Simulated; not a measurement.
Defect: interstitial H in monoclinic ZrO2 with all lengths changed by +1 %, charge state +1. The step: a direct jump of one H atom; the atom moves 2.14 Å along (0.20, -0.16, 0.34) of the unit cell; the moving atom starts with neighbours O at 0.99, O at 1.96 Å and ends with O at 0.98, O at 2.18 Å. DFT values are from the program (plane-wave PAW, 420 eV unless said) in a cell of 96 host sites, spin-restricted, static, with no finite-size correction. The charge state is imposed; whether it is stable for some Fermi level was not computed. Sites that were not tried may lie lower. For the PBE band: the saddle point's order was not checked.

```tsv
Level	Forward barrier (eV)	Cost of the band or of the saddle's single point
PBE, the Γ point alone, band relaxed	0.35	about 30 core-minutes (a rough figure)
PBE, a 2×2×2 k-point mesh shifted by half a step, same geometries	0.34	very roughly 6 core-minutes
```

The program is a first-principles code.
